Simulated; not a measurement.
Base system: AlTlF4 (space group P4/mmm, No. 123; a = 3.650 Å, c = 6.326 Å).

Method: PBEsol (PAW; 420 eV plane waves; no spin-orbit coupling), earlier PAW set.

For the base:

The smallest direct gap is 4.28 eV, the band gap is 4.15 eV and the volume per atom is 14.04 Å³. The gap character comes out as indirect, R → X.

Perturbation: every F is replaced by Cl; the structure is relaxed again.

### Question
Estimate the effect on the smallest direct gap.

### Answer
The smallest direct gap shrinks by 0.80 eV (4.28 eV → 3.48 eV).

### Question
Estimate the effect on the band gap.

### Answer
The band gap decreases by 1.476 eV (4.15 eV → 2.68 eV).

### Question
Estimate the effect on the volume per atom.

### Answer
The volume per atom grows by 13.21 Å³ (14.04 Å³ → 27.25 Å³).

### Question
What happens to the electron mass?

### Answer
The electron mass amounts to 0.32 mₑ along c, 0.59 mₑ across (at Γ).

### Question
Predict the new gap character.

### Answer
The gap character changes from indirect, R → X to indirect, M → Γ.

Spin-orbit coupling, missing from the scalar runs, can matter with Tl. Masses are band curvatures over ±0.01 Å⁻¹ around the edge. Whether these cells are dynamically stable was not tested. As relaxed here, AlTlCl4 is a hypothetical phase, not in the database extracts checked.
